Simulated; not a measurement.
Subject: the energy change on adding Sc to slab B from Sc (hcp). Reaction: cell B + Sc (hcp) → cell A. Negative: the products are lower in energy.

Cell A: a slab of C (diamond, Fd-3m) cut along (100), 45 atoms, square cell of 5.05 Å (25.5 Å²), symmetry Pmm2, 10.4 Å thick under 16 Å of vacuum, in-plane vectors held at the crystal's; planes from bottom to top: H4 | C4 × 10 | Sc, its two faces unlike (dipole correction applied); added, foreign or displaced atoms, above the top plane and below the bottom plane: four times H bound to 1 C at 1.10 Å; Sc bound to 6 C at 2.15–2.60 Å; against B it holds Sc more, on a cell with four atoms a plane; spin state with PBE: net moment 1.0 μB a cell, k-point mesh 5×5×1.
```yaml
crystal:
  lattice:
    - [5.05098, 0.00000, 0.00000]
    - [0.00000, 5.05098, 0.00000]
    - [0.00000, 0.00000, 26.27893]
  atoms:
    - { symbol: C, position: [0.08964, 0.99999, 0.33897] }
    - { symbol: C, position: [0.41036, 0.99999, 0.33897] }
    - { symbol: C, position: [0.01810, 0.25002, 0.36977] }
    - { symbol: C, position: [0.48190, 0.25002, 0.36977] }
    - { symbol: C, position: [0.25000, 0.25002, 0.40783] }
    - { symbol: C, position: [0.75000, 0.25001, 0.40035] }
    - { symbol: C, position: [0.25000, 0.99999, 0.44041] }
    - { symbol: C, position: [0.75000, 0.99999, 0.43556] }
    - { symbol: C, position: [0.99358, 0.99999, 0.47200] }
    - { symbol: C, position: [0.50642, 0.99999, 0.47200] }
    - { symbol: C, position: [0.99334, 0.24968, 0.50598] }
    - { symbol: C, position: [0.50666, 0.24968, 0.50598] }
    - { symbol: C, position: [0.25000, 0.24961, 0.53746] }
    - { symbol: C, position: [0.75000, 0.24951, 0.54267] }
    - { symbol: C, position: [0.25000, 0.99999, 0.56995] }
    - { symbol: C, position: [0.75000, 0.99999, 0.57835] }
    - { symbol: C, position: [0.01622, 0.99999, 0.60931] }
    - { symbol: C, position: [0.48378, 0.99999, 0.60931] }
    - { symbol: C, position: [0.09199, 0.24951, 0.63783] }
    - { symbol: C, position: [0.40801, 0.24951, 0.63783] }
    - { symbol: H, position: [0.00473, 0.99999, 0.30041] }
    - { symbol: H, position: [0.49527, 0.99999, 0.30041] }
    - { symbol: C, position: [0.08964, 0.49999, 0.33896] }
    - { symbol: C, position: [0.41036, 0.49999, 0.33896] }
    - { symbol: C, position: [0.01810, 0.74996, 0.36977] }
    - { symbol: C, position: [0.48190, 0.74996, 0.36977] }
    - { symbol: C, position: [0.25000, 0.74996, 0.40783] }
    - { symbol: C, position: [0.75000, 0.74997, 0.40035] }
    - { symbol: C, position: [0.25000, 0.49999, 0.44045] }
    - { symbol: C, position: [0.75000, 0.49999, 0.43560] }
    - { symbol: C, position: [0.99356, 0.49999, 0.47206] }
    - { symbol: C, position: [0.50644, 0.49999, 0.47206] }
    - { symbol: C, position: [0.99334, 0.75029, 0.50598] }
    - { symbol: C, position: [0.50666, 0.75029, 0.50598] }
    - { symbol: C, position: [0.25000, 0.75037, 0.53746] }
    - { symbol: C, position: [0.75000, 0.75047, 0.54267] }
    - { symbol: C, position: [0.25000, 0.49999, 0.56959] }
    - { symbol: C, position: [0.75000, 0.49999, 0.57784] }
    - { symbol: C, position: [0.01571, 0.49999, 0.60830] }
    - { symbol: C, position: [0.48429, 0.49999, 0.60830] }
    - { symbol: C, position: [0.09198, 0.75047, 0.63783] }
    - { symbol: C, position: [0.40802, 0.75047, 0.63783] }
    - { symbol: H, position: [0.00472, 0.49999, 0.30040] }
    - { symbol: H, position: [0.49528, 0.49999, 0.30040] }
    - { symbol: Sc, position: [0.25000, 0.49999, 0.69645] }
```

Cell B: a slab of C (diamond, Fd-3m) cut along (100), 44 atoms, square cell of 5.05 Å (25.5 Å²), symmetry Pmm2, 8.8 Å thick under 16 Å of vacuum, in-plane vectors held at the crystal's; planes from bottom to top: H4 | C4 × 10, its two faces unlike (dipole correction applied); added, foreign or displaced atoms, above the top plane and below the bottom plane: two times C2 bound through C to 2 C at 1.51 Å; four times H bound to 1 C at 1.10 Å; spin state with PBE: run without spin, k-point mesh 5×5×1.
```yaml
crystal:
  lattice:
    - [5.05098, 0.00000, 0.00000]
    - [0.00000, 5.05098, 0.00000]
    - [0.00000, 0.00000, 24.67687]
  atoms:
    - { symbol: C, position: [0.08982, 0.00000, 0.36117] }
    - { symbol: C, position: [0.41018, 0.00000, 0.36117] }
    - { symbol: C, position: [0.01816, 0.25000, 0.39399] }
    - { symbol: C, position: [0.48184, 0.25000, 0.39399] }
    - { symbol: C, position: [0.25000, 0.25000, 0.43457] }
    - { symbol: C, position: [0.75000, 0.25000, 0.42645] }
    - { symbol: C, position: [0.25000, 0.00000, 0.46932] }
    - { symbol: C, position: [0.75000, 0.00000, 0.46395] }
    - { symbol: C, position: [0.99258, 0.00000, 0.50285] }
    - { symbol: C, position: [0.50742, 0.00000, 0.50285] }
    - { symbol: C, position: [0.99236, 0.25000, 0.53901] }
    - { symbol: C, position: [0.50764, 0.25000, 0.53901] }
    - { symbol: C, position: [0.25000, 0.25000, 0.57177] }
    - { symbol: C, position: [0.75000, 0.25000, 0.57883] }
    - { symbol: C, position: [0.25000, 0.00000, 0.60590] }
    - { symbol: C, position: [0.75000, 0.00000, 0.61706] }
    - { symbol: C, position: [0.01842, 0.00000, 0.64928] }
    - { symbol: C, position: [0.48158, 0.00000, 0.64928] }
    - { symbol: C, position: [0.11349, 0.25000, 0.67669] }
    - { symbol: C, position: [0.38651, 0.25000, 0.67669] }
    - { symbol: H, position: [0.00441, 0.00000, 0.32015] }
    - { symbol: H, position: [0.49559, 0.00000, 0.32015] }
    - { symbol: C, position: [0.08982, 0.50000, 0.36117] }
    - { symbol: C, position: [0.41018, 0.50000, 0.36117] }
    - { symbol: C, position: [0.01816, 0.75000, 0.39399] }
    - { symbol: C, position: [0.48184, 0.75000, 0.39399] }
    - { symbol: C, position: [0.25000, 0.75000, 0.43457] }
    - { symbol: C, position: [0.75000, 0.75000, 0.42645] }
    - { symbol: C, position: [0.25000, 0.50000, 0.46932] }
    - { symbol: C, position: [0.75000, 0.50000, 0.46395] }
    - { symbol: C, position: [0.99258, 0.50000, 0.50285] }
    - { symbol: C, position: [0.50742, 0.50000, 0.50285] }
    - { symbol: C, position: [0.99236, 0.75000, 0.53901] }
    - { symbol: C, position: [0.50764, 0.75000, 0.53901] }
    - { symbol: C, position: [0.25000, 0.75000, 0.57177] }
    - { symbol: C, position: [0.75000, 0.75000, 0.57883] }
    - { symbol: C, position: [0.25000, 0.50000, 0.60590] }
    - { symbol: C, position: [0.75000, 0.50000, 0.61706] }
    - { symbol: C, position: [0.01842, 0.50000, 0.64928] }
    - { symbol: C, position: [0.48158, 0.50000, 0.64928] }
    - { symbol: C, position: [0.11349, 0.75000, 0.67669] }
    - { symbol: C, position: [0.38651, 0.75000, 0.67669] }
    - { symbol: H, position: [0.00441, 0.50000, 0.32015] }
    - { symbol: H, position: [0.49559, 0.50000, 0.32015] }
```

Reference: Sc (hcp, P6₃/mmc), 2 atoms in the cell, k-point mesh 24×24×12 on the run's own vectors. Conventional cell: a = 3.318 Å, b = 3.318 Å, c = 5.185 Å, α = 90.00°, β = 90.00°, γ = 120.00°.

All numbers come from an electronic-structure code, plane waves with PAW, the program's default PAW set, cutoff 420 eV, 500 eV for r2SCAN. The structures are at rest with PBE, within the held lattices; other levels are single points on them. HSE06 runs on coarser k-point meshes, mended by the PBE difference between the two meshes. Some cells are metallic or hold partly filled levels, where a hybrid on a coarse mesh is less sure. Neutral cells; Fermi-Dirac smearing of at most 0.10 eV in the solids, energies taken to zero width. The lattices are those relaxed with PBE, so at other levels the solids can be strained, which adds to the spread. Larger cells are relaxed from a start prepared with the learned potential CHGNet, on a coarser mesh till forces fall under 0.03 eV/Å, which some starts already meet. A dispersion term (D3(BJ), or D4 for r2SCAN) was computed beside these levels and is taken off wherever the name lacks it. Nuclei at rest; no vibrational terms. No structure search was made; lower ones may exist. No search over spin orders was made beyond those shown. No correction for cell size. The state moves with the level: A is free of partly filled levels with r2SCAN but metallic or partly filled with PBE. The state moves with the level: A is free of partly filled levels with HSE06 but metallic or partly filled with PBE. Cell A has symmetry Pmm2 and got no random move, so less symmetric positions, which may lie lower, weren't tried. Cell B has symmetry Pmm2 and got no random move, so less symmetric positions, which may lie lower, weren't tried.

What is the computed value (PBE)?

-0.65 eV, for cell B + Sc (hcp) → cell A.

How does the value move with the functional?


```tsv
Level	value (eV)	less PBE
r2SCAN	-0.97	-0.32
HSE06	-0.82	-0.17
```

The levels span 0.32 eV, from r2SCAN (-0.97) to PBE (-0.65).
